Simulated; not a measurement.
Faces of monoclinic ZrO2 in 1x1 cells, as slabs relaxed from ideal cuts; for each face the lowest of the symmetric, stoichiometric cuts and spin starts that were computed. The slabs keep the symmetry of their cuts; real faces may buckle, or reconstruct in larger cells. The ideal cut of (010) has Zr outermost, those of the other faces O. No spin-orbit coupling, no Hubbard U.

Level of theory: PBE (plane waves to 420 eV, PAW).

```csv
face,cell area (Å²),outermost plane spacing of the ideal cut (Å),γ unrelaxed (J/m²),γ relaxed (J/m²),"ionisation potential, top face (eV)"
(001),27.20,0.66,1.87,1.25,7.04
(010),27.52,0.68,3.34,[?],[?]
(011),38.69,0.16,1.94,1.30,6.05
(10-1),35.74,0.60,1.75,1.22,6.64
(100),28.19,1.08,1.91,1.41,7.43
(101) (2 O–Zr bonds broke),42.34,0.24,2.15,1.36,6.07
(11-1),45.10,0.39,1.34,0.92,6.81
(110),39.40,0.16,1.74,[?],5.93
(111),50.49,0.23,1.37,1.09,6.84
```

Fill in the missing entries.


- (010), γ relaxed (J/m²): 2.19
- (010), ionisation potential, top face (eV): 3.46
- (110), γ relaxed (J/m²): 1.18
